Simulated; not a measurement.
Cell A: a slab of W (bcc, Im-3m) cut along (110), 9 atoms, oblique cell of 3.18 × 2.76 Å (7.2 Å²), symmetry Cmmm within 0.02 Å, 17.9 Å thick under 16 Å of vacuum, in-plane vectors held at the crystal's; planes from bottom to top: W × 9; all atoms within 0.5 Å of the crystal's sites, in a cell too small to show a reconstruction; spin state with PBE: run without spin, k-point mesh 18×20×1.
```yaml
crystal:
  lattice:
    - [3.18370, 0.00000, 0.00000]
    - [1.59185, 2.25122, 0.00000]
    - [0.00000, 0.00000, 34.00975]
  atoms:
    - { symbol: W, position: [0.00000, 0.00000, 0.23743] }
    - { symbol: W, position: [0.50000, 0.00000, 0.30121] }
    - { symbol: W, position: [0.00000, 0.00000, 0.36767] }
    - { symbol: W, position: [0.50000, 0.00000, 0.43382] }
    - { symbol: W, position: [0.00000, 0.00000, 0.50000] }
    - { symbol: W, position: [0.50000, 0.00000, 0.56618] }
    - { symbol: W, position: [0.00000, 0.00000, 0.63233] }
    - { symbol: W, position: [0.50000, 0.00000, 0.69879] }
    - { symbol: W, position: [0.00000, 0.00000, 0.76257] }
```

Cell B: a slab of W (bcc, Im-3m) cut along (100), 11 atoms, square cell of 3.18 Å (10.1 Å²), symmetry P4/mmm within 0.02 Å, 15.6 Å thick under 16 Å of vacuum, in-plane vectors held at the crystal's; planes from bottom to top: W × 11; all atoms within 0.5 Å of the crystal's sites, in a cell too small to show a reconstruction; spin state with PBE: run without spin, k-point mesh 15×15×1.
```yaml
crystal:
  lattice:
    - [3.18370, 0.00000, 0.00000]
    - [0.00000, 3.18370, 0.00000]
    - [0.00000, 0.00000, 31.91852]
  atoms:
    - { symbol: W, position: [0.00000, 0.00000, 0.25571] }
    - { symbol: W, position: [0.50000, 0.50000, 0.29970] }
    - { symbol: W, position: [0.00000, 0.00000, 0.35096] }
    - { symbol: W, position: [0.50000, 0.50000, 0.40016] }
    - { symbol: W, position: [0.00000, 0.00000, 0.45025] }
    - { symbol: W, position: [0.50000, 0.50000, 0.50000] }
    - { symbol: W, position: [0.00000, 0.00000, 0.54975] }
    - { symbol: W, position: [0.50000, 0.50000, 0.59984] }
    - { symbol: W, position: [0.00000, 0.00000, 0.64904] }
    - { symbol: W, position: [0.50000, 0.50000, 0.70030] }
    - { symbol: W, position: [0.00000, 0.00000, 0.74429] }
```

Cell C: a slab of W (bcc, Im-3m) cut along (111), 16 atoms, hexagonal cell of 4.50 Å (17.6 Å²), symmetry P-3m1 within 0.02 Å, 13.2 Å thick under 17 Å of vacuum, in-plane vectors held at the crystal's; planes from bottom to top: W × 16; all atoms within 0.5 Å of the crystal's sites, in a cell too small to show a reconstruction; spin state with PBE: run without spin, k-point mesh 12×12×1.
```
W
1.0
    4.50244     0.00000     0.00000
    2.25122     3.89922     0.00000
    0.00000     0.00000    29.78584
W
16
Direct
  0.00000   0.00000   0.27797
  0.33333   0.33333   0.30202
  0.66667   0.66667   0.32551
  0.00000   0.00000   0.36189
  0.33333   0.33333   0.39115
  0.66667   0.66667   0.42300
  0.00000   0.00000   0.45401
  0.33333   0.33333   0.48510
  0.66667   0.66667   0.51490
  0.00000   0.00000   0.54599
  0.33333   0.33333   0.57700
  0.66667   0.66667   0.60885
  0.00000   0.00000   0.63811
  0.33333   0.33333   0.67449
  0.66667   0.66667   0.69798
  0.00000   0.00000   0.72203
```

Plane-wave PAW calculations with the program, its default PAW set, cutoff 420 eV. The structures are at rest with PBE, within the held lattices. Neutral cells; Fermi-Dirac smearing of at most 0.10 eV in the solids, energies taken to zero width. No structure search was made; lower ones may exist. The runs are scalar-relativistic, without spin-orbit coupling. Values are for these cell sizes. A dispersion term ran beside these levels; it doesn't touch the electrons. Vacuum level less Fermi level; the slabs are metallic.

Q: Rank these by work function (top face) (eV) (highest first), as PBE gives it.

A: A (4.79), C (4.17), B (4.10)
